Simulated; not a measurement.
Cost and result by functional for the adsorption energy of H on the 1x1 (100) surface of monoclinic ZrO2 (cut with top plane 2 O), one in a 1x1 cell, started at the site 'top O', in the program (plane waves, PAW). Single points on the PBE structure, on one kind of machine; costs are rough ratios of the slab run's core time (references not counted) to the cheapest single point. r2SCAN's cost holds its higher cutoff (500 against 420 eV). Differences are taken against r2SCAN for comparison alone: no measured value is at hand, so the table doesn't rank accuracy. The points keep PBE's geometry, so the relaxation of a polaron and the settling of charge on one site are left out.

Host crystal: monoclinic ZrO2, with a band gap (PBE, scalar-relativistic without spin-orbit coupling).

Slab: 25 atoms, 9.4 Å thick at the start under the adsorbate (thin: gaps and levels are the slab's own); k 4x4x1, smearing 0.01 eV, dipole-corrected; 12 atoms held, the rest relaxed; no symmetry held; spin-polarised, no spin-orbit, no U, no dispersion correction. The starting moment vanished: with its odd number of electrons, the slab with H is a metal without moments here, under all three functionals, and no electron is localised as a polaron. At the end it is bonded to O. In PBE it is, or lies within 0.03 eV of, the lowest of the starts that converged. These notes are the PBE run's. r2SCAN: The program's check for a lower electronic state was not made. Adsorption energies are against ½ H2(g). A negative adsorption energy means that the adsorbate is more stable on the surface than in its reference.

| functional | relative cost | adsorption energy (eV) | less r2SCAN (eV) |
|---|---|---|---|
| RPBE | 1 | 0.90 | 0.05 |
| r2SCAN | 2 | 0.85 | 0.00 |
| PBE (the relaxed run's value) | – | 0.72 | -0.13 |

The values span 0.18 eV, while the single points' costs differ by a factor of roughly 2. Differences are of unrounded values.

The program is a quantum-chemistry and plane-wave code.
